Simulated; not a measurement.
Al vacancy in NiAl (Pm-3m) (start: the Al site; 54-site cell, 4×4×4 shifted sampling), Ni-rich (Δμ(Al) = -1.31 eV; the limit is set by metallic Ni; Ni₃Al, which in reality ends the stable range of NiAl sooner, isn't counted, so Δμ(Al) is too low and the vacancy comes out too easy to form). Calculation: PBE, PAW (plane waves to 420 eV). In charge state 0 (not spin-polarised) the formation energy is 1.34 eV. The crystal has 4.13 × 10^22 Al sites per cm³.

**Question.** Estimate the equilibrium concentration at 900 K in the dilute limit, leaving out vibrational entropy and degeneracy.

**Answer.** kT = 0.0776 eV; c = N exp(−E_f / kT) = 4.13 × 10^22 × exp(−17.3) ≈ 1 × 10^15 cm^-3. An error of 0.2 eV in E_f moves this by a factor of 13.
